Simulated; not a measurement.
**Co7W6 (space group R-3m, No. 166; ferromagnetic; the μ phase of the Co–W system, Fe7W6 type, with fully ordered sites)**

```
Co7W6
1.0
    2.37491     1.37116     8.52587
   -2.37491     1.37116     8.52587
    0.00000    -2.74231     8.52587
Co W
7 6
Direct
  0.09005   0.58939   0.09005
  0.90995   0.41061   0.90995
  0.09005   0.09005   0.58939
  0.90995   0.90995   0.41061
  0.58939   0.09005   0.09005
  0.41061   0.90995   0.90995
  0.00000   0.00000   0.00000
  0.83421   0.83421   0.83421
  0.16579   0.16579   0.16579
  0.65336   0.65336   0.65336
  0.34664   0.34664   0.34664
  0.45022   0.45022   0.45022
  0.54978   0.54978   0.54978
```

The values are results of plane-wave PAW DFT at the PBE level (unnamed code 420 eV), no SOC, not measurements. Γ-centred 9×9×9 mesh, Fermi–Dirac width 0.05 eV.

| Quantity | Result |
|---|---|
| Volume per atom | 12.81 Å³ |
| Density | 15.11 g/cm³ |
| Band gap | zero |
| Magnetic state | ferromagnetic |
| Total energy | -7553.279 eV/atom (σ→0; compares only within this code and set-up) |

The magnetic state is the one reached from the starting moments; the real material's order can differ, and small cells can't hold many antiferromagnetic ones. Whether these cells are dynamically stable was not tested. Starting moments died away, wholly or in part, for the base; another magnetic solution may exist.
